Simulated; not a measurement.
Amorphous zirconia (Zr24O48), 72 atoms at 5.57 g/cm³, one PBE-relaxed geometry, zone centre. Methods: PBE, scalar-relativistic without spin-orbit coupling; r2SCAN, scalar-relativistic without spin-orbit coupling; HSE06, scalar-relativistic without spin-orbit coupling. Plane waves to 420 eV (r2SCAN 500 eV); exact exchange is cut at the cell's faces. All rungs ran without spin polarisation.

Preparation: random packing, a CHGNet melt and quench, and a DFT relaxation. O atoms were pushed apart under 1.9 Å during the dynamics, to hinder bonds among them. The hot cell started wider than the set density and was brought back towards it in steps. It is the lowest in DFT energy of 2 quenches. It is a model cell: composition and starting density were chosen by hand, and all elements were melted together. No dispersion term was used. Its density started from a set value of 5.24 and ended at 5.57 g/cm³. Cooling (nominally 73 K/ps over its main leg) ran many orders faster than in experiment, which tends to leave more defects and strain. Values belong to this one cell and scatter from quench to quench. The volume was free in the relaxation, at fixed shape. Stress components on the final sampling reach 0.7 GPa.

The relaxation ran on the zone centre alone. At PBE the gap is 3.57 eV on a 2×2×2 Γ-centred mesh, and the spacing at the zone centre alone 3.72 eV.

What zone-centre spacing does r2SCAN give, roughly?

4.19 eV (+0.47 eV against PBE).

What zone-centre spacing does HSE06 give, roughly?

5.27 eV (+1.56 eV against PBE).

The highest filled and the lowest empty state spread over these numbers of atoms (participation numbers): PBE: 17.3 and 27.7; r2SCAN: 17.2 and 26.4; HSE06: 17.1 and 31.6.
